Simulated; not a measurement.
```yaml
crystal:
  lattice:
    - [0.12112, 2.50153, 2.31807]
    - [2.50153, 0.12112, 2.31807]
    - [2.62265, 2.62265, 0.00000]
  atoms:
    - { symbol: B, position: [0.00395, 0.00395, 0.99605] }
    - { symbol: As, position: [0.24605, 0.24605, 0.25395] }
```

The numbers are results of r2SCAN with spin-orbit coupling, rigid bands (plane waves, PAW), not measurements. Condition of this run: uniaxial stress along [110] of -22.4 GPa (compression positive) (the target of the relaxation). How the cell was made: cell and atoms relaxed with PBEsol, then loaded as said.

Question: Is this a good metal at this level?

Answer: No. No gap is resolved, and few carriers conduct, as in a semimetal or a zero-gap semiconductor. N(E_F) = 0.0153 states/eV a cell at 300 K and the Drude plasma energy along the Cartesian x axis is 0.35 eV, far under that of a simple or noble metal.
